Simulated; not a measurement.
A computed series for ZrC: response to strain

Start from ZrC in the rock salt structure (space group Fm-3m, No. 225; a = 4.709 Å; relaxed with 0.1 eV smearing). Axes: x, y, z lie along the cube axes.

Strains are applied to the cell and any free atomic positions relax; under biaxial strain the out-of-plane vector relaxes too.

Method: PBE/PAW, spin-orbit coupling left out.

Notes on the quantities. energy relative to the base: free energy F.

| biaxial strain, plane normal [001], relaxed out of plane (%) | energy relative to the base (meV/atom) |
|---|---|
| -3 | 42.2 |
| -2.5 | 28.8 |
| -2 | 18.1 |
| -1.5 | 10.0 |
| -1 | 4.4 |
| -0.5 | ? |
| 0 | 0.0 |

Fit ΔE = Aε² + Bε³ (ε in %) to the rows shown and predict the withheld row.

Least squares on the printed values gives A = 4.21 and B = -0.16 meV/atom (largest residual 0.0 meV/atom); this predicts 1.1 meV/atom, and the run gives 1.1 meV/atom, in agreement.

Stability against distortions was not tested. The final runs are not spin-polarised.
